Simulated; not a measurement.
Surface energy of the (111) surface of C54 TiSi2 in its 1x1 cell (cut with top plane Ti, bottom plane Ti), outermost plane spacing 0.33 Å in the ideal cut, worked from total energies, which count from the potentials' own zero.

Method: PBE (plane waves to 420 eV, PAW).

Slab: 18 atoms, Si12Ti6, 10.3 Å thick at the start (thin: gaps and levels are the slab's own); k 8x8x1, smearing 0.1 eV, dipole-corrected; all atoms relaxed; held to the start's symmetry, so lower structures may exist; no spin, no spin-orbit, no U.

```
quantity                                                 value
----------------------------------------------  --------------
slab, Si12Ti6                                   -22631.6574 eV
bulk cell, Si4Ti2, on the slab's in-plane mesh   -7545.9251 eV
area of one face                                     22.757 Å²
```

**Question.** What surface energy follows, as the mean over the slab's two faces?

**Answer.** the slab holds N = 3 bulk cells, so E(slab) − N·E(bulk) = 6.118 eV. Divided by 2A = 45.51 Å² this is 134.4 meV/Å², and with 1 eV/Å² = 16.02 J/m², γ = 2.15 J/m².
